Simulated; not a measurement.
## Ti3Al, response to strain

Base system: Ti3Al (space group P6_3/mmc, No. 194).

```xyz
8
Lattice="5.7471 0.0000 0.0000 -2.8736 4.9772 0.0000 0.0000 0.0000 4.6315" Properties=species:S:1:pos:R:3 pbc="T T T"
Ti     2.8736     3.2832     1.1579
Ti    -1.4065     4.1302     3.4736
Ti     1.4670     0.8470     1.1579
Ti     0.0000     1.6940     3.4736
Ti     4.2801     0.8470     1.1579
Ti     1.4065     4.1302     3.4736
Al     0.0000     3.3181     1.1579
Al     2.8736     1.6591     3.4736
```

Cartesian axes are those of the cell as printed.

Strains are applied to the cell and any free atomic positions relax; under biaxial strain the out-of-plane vector relaxes too.

All numbers come from DFT with r2SCAN, PAW potentials and a 500 eV plane-wave cutoff, spin-orbit coupling left out.

Notes on the quantities. energy relative to the base: free energy F; pressure: mean of the normal stresses, compression positive.

```json
[
 {"variant": "base", "energy relative to the base": "0 meV/atom", "volume per atom": "16.56 Å³", "pressure": "0.0 GPa"},
 {"variant": "biaxial strain −4.25 %, plane normal [001], relaxed out of plane", "energy relative to the base": "+54 meV/atom", "volume per atom": "15.51 Å³", "pressure": "8.9 GPa"},
 {"variant": "biaxial strain +1.34 %, plane normal [001], relaxed out of plane", "energy relative to the base": "+4.6 meV/atom", "volume per atom": "16.88 Å³", "pressure": "-2.1 GPa"},
 {"variant": "isotropic strain −3.43 %", "energy relative to the base": "…", "volume per atom": "14.91 Å³", "pressure": "…"},
 {"variant": "uniaxial strain ε_yy = −1.31 %", "energy relative to the base": "+1.8 meV/atom", "volume per atom": "16.34 Å³", "pressure": "1.6 GPa"}
]
```

Problem. Fill in the withheld entries from the trend.

Solution. 
- isotropic strain −3.43 %, energy relative to the base: +73 meV/atom
- isotropic strain −3.43 %, pressure: 15.3 GPa

Whether these cells are dynamically stable was not tested. All final runs are without spin polarisation.
